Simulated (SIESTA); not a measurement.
**A self-consistent single point of VO2F (P2_1/c, 16 atoms in the cell) with SIESTA**

Method of the run: SIESTA with GGA PBEsol, numerical atomic orbitals DZP, PseudoDojo PBEsol standard norm-conserving potentials (rewritten from UPF to PSML).

This input was run:

```
# files in the folder: V.psml O.psml F.psml (PseudoDojo PBEsol standard)
SystemName  VO2F
SystemLabel siesta

NumberOfAtoms                16
NumberOfSpecies              3
%block ChemicalSpeciesLabel
  1 23 V
  2 8 O
  3 9 F
%endblock ChemicalSpeciesLabel
LatticeConstant              1.0 Bohr
%block LatticeVectors
    13.418869622    0.000000000    0.000000000
     0.000000000   10.059031059    0.000000000
    -1.723220466    0.000000000   10.718766574
%endblock LatticeVectors
AtomicCoordinatesFormat      Fractional
%block AtomicCoordinatesAndAtomicSpecies
     0.323080000    0.604100000    0.753810000  1
     0.676920000    0.395900000    0.246190000  1
     0.676920000    0.104100000    0.746190000  1
     0.323080000    0.895900000    0.253810000  1
     0.780990000    0.136950000    0.027740000  2
     0.219010000    0.863050000    0.972260000  2
     0.219010000    0.636950000    0.472260000  2
     0.780990000    0.363050000    0.527740000  2
     0.498150000    0.879240000    0.742440000  2
     0.501850000    0.120760000    0.257560000  2
     0.501850000    0.379240000    0.757560000  2
     0.498150000    0.620760000    0.242440000  2
     0.161580000    0.090380000    0.379230000  3
     0.838420000    0.909620000    0.620770000  3
     0.838420000    0.590380000    0.120770000  3
     0.161580000    0.409620000    0.879230000  3
%endblock AtomicCoordinatesAndAtomicSpecies

XC.functional                GGA
XC.authors                   PBEsol
PAO.BasisSize                DZP
PAO.EnergyShift              0.01 Ry
MeshCutoff                   400 Ry
%block kgrid.MonkhorstPack
    3   0   0  0.0
    0   3   0  0.0
    0   0   3  0.0
%endblock kgrid.MonkhorstPack
OccupationFunction           FD
ElectronicTemperature        10 K

MaxSCFIterations             150
SCF.Mixer.Method             Broyden
SCF.Mixer.Weight             0.2
SCF.Mixer.History            6
SCF.DM.Tolerance             1.0E-05
Diag.ParallelOverK           true
WriteForces                  true
Charge.Mulliken              end
```

Output, abridged:

```
reinit: Reading from file input.fdf

reinit: System Name: VO2F
reinit: System Label: siesta

coor:   Atomic-coordinates input format  =     Fractional

siesta: Atomic coordinates (Bohr) and species
siesta:      3.03639   6.07666   8.07991  1        1
siesta:      8.65926   3.98237   2.63885  1        2
siesta:      7.79765   1.04715   7.99824  1        3
siesta:      3.89800   9.01189   2.72053  1        4
siesta:     10.43220   1.37758   0.29734  2        5
siesta:      1.26345   8.68145  10.42143  2        6
siesta:      2.12506   6.40710   5.06204  2        7
siesta:      9.57059   3.65193   5.65672  2        8
siesta:      5.40522   8.84430   7.95804  2        9
siesta:      6.29043   1.21473   2.76073  2       10
siesta:      5.42882   3.81479   8.12011  2       11
siesta:      6.26683   6.24424   2.59866  2       12
siesta:      1.51472   0.90914   4.06488  3       13
siesta:     10.18093   9.14990   6.65389  3       14
siesta:     11.04254   5.93865   1.29451  3       15
siesta:      0.65311   4.12038   9.42426  3       16

siesta: System type = bulk

initatomlists: Number of atoms, orbitals, and projectors:     16   232   228

siesta: ******************** Simulation parameters ****************************
redata: Spin configuration                          = none
redata: Time-Reversal Symmetry                      = T
redata: Number of Atomic Species                    =        3
redata: Mesh Cutoff                                 =   400.0000 Ry
redata: Net charge of the system                    =     0.0000 |e|
redata: Min. number of SCF Iter                     =        0
redata: Max. number of SCF Iter                     =      150
redata: SCF convergence failure will abort job
redata: SCF mix quantity                            = Hamiltonian
redata: Mix DM or H after convergence               =   F
redata: Recompute H after scf cycle                 =   F
   [... lines left out ...]
diag: Parallel distribution                         =     1 x     1
diag: Used triangular part                          = Lower
diag: Absolute tolerance                            =  0.100E-15
diag: Orthogonalization factor                      =  0.100E-05
diag: Memory factor                                 =  1.0000

superc: Internal auxiliary supercell:     3 x     5 x     5  =      75
superc: Number of atoms, orbitals, and projectors:   1200  17400  17100

                        Single-point calculation

superc: Internal auxiliary supercell:     3 x     5 x     5  =      75
superc: Number of atoms, orbitals, and projectors:   1200  17400  17100

outcell: Unit cell vectors (Ang):
        7.100960    0.000000    0.000000
        0.000000    5.323010    0.000000
       -0.911889    0.000000    5.672127

outcell: Cell vector modules (Ang)   :    7.100960    5.323010    5.744960
outcell: Cell angles (23,13,12) (deg):     90.0000     99.1331     90.0000
outcell: Cell volume (Ang**3)        :    214.3978
new_DM -- step:     1
Initializing Density Matrix...

Attempting to read DM from file... Failed...
DM filled with atomic data:

InitMesh: MESH = 90 x 72 x 72 = 466560
InitMesh: Mesh cutoff (required, used) =   400.000   445.323 Ry

stepf: Fermi-Dirac step function
        iscf     Eharris(eV)        E_KS(eV)     FreeEng(eV)     dDmax    Ef(eV) dHmax(eV)
   scf:    1   -14037.155078   -14203.114376   -14203.114376  1.729748 -6.851611 25.489989
   scf:    2   -14301.535012   -14286.092363   -14286.092363  0.228753 -6.511854  3.047197
   scf:    3   -14287.309180   -14287.342215   -14287.342215  0.071674 -6.864042  1.530447
   scf:    4   -14287.655003   -14287.540692   -14287.540692  0.020723 -6.998877  0.565161
   scf:    5   -14287.724363   -14287.646045   -14287.646045  0.023797 -7.181676  0.242350
   scf:    6   -14287.663264   -14287.658086   -14287.658086  0.008694 -7.257492  0.088321
   scf:    7   -14287.543132   -14287.623299   -14287.623299  0.009352 -7.188303  0.515436
   scf:    8   -14287.665902   -14287.660935   -14287.660935  0.006808 -7.245727  0.006479
   scf:    9   -14287.660966   -14287.660951   -14287.660951  0.000328 -7.245024  0.005032
   scf:   10   -14287.660979   -14287.660966   -14287.660966  0.000444 -7.244175  0.002259
   scf:   11   -14287.660970   -14287.660968   -14287.660968  0.000212 -7.243674  0.000838
   scf:   12   -14287.660969   -14287.660968   -14287.660968  0.000044 -7.243556  0.000459
   scf:   13   -14287.660969   -14287.660968   -14287.660968  0.000012 -7.243493  0.000315
   scf:   14   -14287.660969   -14287.660968   -14287.660968  0.000009 -7.243447  0.000243
SCF Convergence by DM+H criterion
max |DM_out - DM_in|         :     0.0000085584
max |H_out - H_in|      (eV) :     0.0002426848
SCF cycle converged after 14 iterations

Using DM_out to compute the final energy and forces

siesta: E_KS(eV) =           -14287.6610

siesta: E_KS - E_eggbox =    -14287.6610

siesta: Atomic forces (eV/Ang):
     1   -0.260786   -0.779264   -0.702661
     2    0.260786    0.779264    0.702661
     3    0.260786   -0.779264    0.702661
     4   -0.260786    0.779264   -0.702661
     5   -0.515825    0.012039   -1.143757
     6    0.515825   -0.012039    1.143757
     7    0.515825    0.012039    1.143757
     8   -0.515825   -0.012039   -1.143757
     9    0.454509    0.461136    0.044638
    10   -0.454509   -0.461136   -0.044638
    11   -0.454509    0.461136   -0.044638
    12    0.454509   -0.461136    0.044638
    13    0.773933   -0.717539   -0.442297
    14   -0.773933    0.717539    0.442297
    15   -0.773933   -0.717539    0.442297
    16    0.773933    0.717539   -0.442297
   Tot   -0.000000    0.000000   -0.000000
   Max    1.143757
   Res    0.610606    sqrt( Sum f_i^2 / 3N )
   Max    1.143757    constrained

Stress tensor Voigt[x,y,z,yz,xz,xy] (kbar):      106.39      101.44      112.95        0.00       -6.08        0.00
(Free)E + p*V (eV/cell)   -14301.9694
Target enthalpy (eV/cell)   -14287.6610

siesta: Program's energy decomposition (eV):
siesta: Ebs     =     -3035.480517
siesta: Eions   =     21696.453572
siesta: Ena     =      3350.368158
siesta: Ekin    =      7369.789738
siesta: Enl     =      -759.674380
siesta: Eso     =         0.000000
siesta: Edftu   =         0.000000
siesta: DEna    =       137.313530
siesta: DUscf   =         6.741218
siesta: DUext   =         0.000000
siesta: Ex      =     -2513.216637
siesta: Ec      =      -182.529024
siesta: Exc     =     -2695.745661
siesta: Eharris =    -14287.660969
siesta: Etot    =    -14287.660968
siesta: FreeEng =    -14287.660968

siesta: Atomic forces (eV/Ang):
siesta:      1   -0.260786   -0.779264   -0.702661
siesta:      2    0.260786    0.779264    0.702661
siesta:      3    0.260786   -0.779264    0.702661
   [... lines left out ...]
siesta: Cell volume =        214.397785 Ang**3
siesta:        -106.92569854       -105.59395488  kBar
   [... lines left out ...]
              0.007   0.004   0.004   0.006   0.009

Species: F
Atom  Qatom  Qorb
               2s      2s      2py     2pz     2px     2py     2pz     2px
               3Pdxy   3Pdyz   3Pdz2   3Pdxz   3Pdx2-y2
  13  7.190   1.808   0.066   1.821   1.855   1.842  -0.068  -0.062  -0.086
              0.004   0.002   0.002   0.003   0.004
  14  7.190   1.808   0.066   1.821   1.855   1.842  -0.068  -0.062  -0.086
              0.004   0.002   0.002   0.003   0.004
  15  7.190   1.808   0.066   1.821   1.855   1.842  -0.068  -0.062  -0.086
              0.004   0.002   0.002   0.003   0.004
  16  7.190   1.808   0.066   1.821   1.855   1.842  -0.068  -0.062  -0.086
              0.004   0.002   0.002   0.003   0.004

mulliken: Qtot =      128.000

Mulliken Atomic Populations:
Atom #   charge [q] valence [e]  Species
     1     0.898925   12.101075  V
     2     0.898925   12.101075  V
     3     0.898925   12.101075  V
     4     0.898925   12.101075  V
     5    -0.303847    6.303847  O
     6    -0.303847    6.303847  O
     7    -0.303847    6.303847  O
     8    -0.303847    6.303847  O
     9    -0.404866    6.404866  O
    10    -0.404866    6.404866  O
    11    -0.404866    6.404866  O
    12    -0.404866    6.404866  O
    13    -0.190212    7.190212  F
    14    -0.190212    7.190212  F
    15    -0.190212    7.190212  F
    16    -0.190212    7.190212  F
 Total     0.000000
```

The run converged in 14 iterations.

The starting cell comes from a database of computed structures (which also holds hypothetical and non-ambient phases and stackings), without a prior relaxation at this level. Values carry the incompleteness of an atom-centred basis. With a pressure of about -11 GPa the cell is away from its equilibrium volume at this level. Forces in this geometry exceed 1 eV/Å.
